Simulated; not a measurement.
cubic perovskite SrTiO3, (001) cell, strained to SrZrO3 -3.0% (untilted and non-polar, as the cell's symmetry holds it, where a distortion can lie lower; held in plane at the lattice of SrZrO3 strained by -3 %): strain +2.81 and +2.81 % in plane, -1.60 % along the normal after relaxing.

```xyz
5
Lattice="4.0469 0.0000 0.0000 0.0000 4.0469 0.0000 0.0000 0.0000 3.8733" Properties=species:S:1:pos:R:3 pbc="T T T"
Sr     0.0000     0.0000     0.0000
O      2.0235     2.0235     0.0000
Ti     2.0235     2.0235     1.9367
O      2.0235     0.0000     1.9367
O      0.0000     2.0235     1.9367
```

Levels used, each named beside its values: PBE (plane waves to 420 eV, PAW); HSE06 (plane waves to 420 eV, PAW). Geometries and values that name no level are of the first. Scalar-relativistic, without spin–orbit coupling; the runs are not spin-polarised; PBE gaps are too small against experiment. Its k-point mesh 8×8×8, Fermi–Dirac width 0.01 eV. HSE06 ran on meshes of its own (5×5×5); its edges and gaps are taken over the mesh and over extra points off it, mostly where PBE has its edges.

All levels ran on one geometry.

```
level   mesh  gap (eV)  valence edge over the mean potential (eV)  conduction edge (eV)
-----  -----  --------  -----------------------------------------  --------------------
PBE    8×8×8      1.71                                       5.48                  7.19
HSE06  5×5×5         ?                                          ?                     ?
```

Problem. What belongs in the gaps?

Solution. 
- HSE06, gap (eV): 3.14
- HSE06, valence edge over the mean potential (eV): 4.46
- HSE06, conduction edge (eV): 7.60
